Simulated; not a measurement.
How the equilibrium volume per atom of V2O5 (Pmmn, No. 59, 14 atoms in the cell; start mp-624689) moves with the method

No measured value is used here. This cell (2.88 × 9.40 × 7.14 Å in r²SCAN) is not the ordinary layered α-V2O5, which has the same space group and number of atoms.

Put these levels in order of the equilibrium volume per atom that they give for V2O5 (Pmmn, No. 59, 14 atoms in the cell; start mp-624689), smallest first: LDA, PBEsol, r²SCAN, r²SCAN-D4.

LDA (12.76 Å³/atom), r²SCAN-D4 (13.20 Å³/atom), r²SCAN (13.79 Å³/atom), PBEsol (14.32 Å³/atom)

LDA, r²SCAN, r²SCAN-D4, PBEsol: the relaxation could not lower the start's symmetry, so the cell can be a saddle point above a distorted one. The program's density-functional and Hartree–Fock values are scalar-relativistic unless marked +SOC, with PAW data made under PBE.

A start named mp-… is a Materials Project structure, which need not be a measured phase.
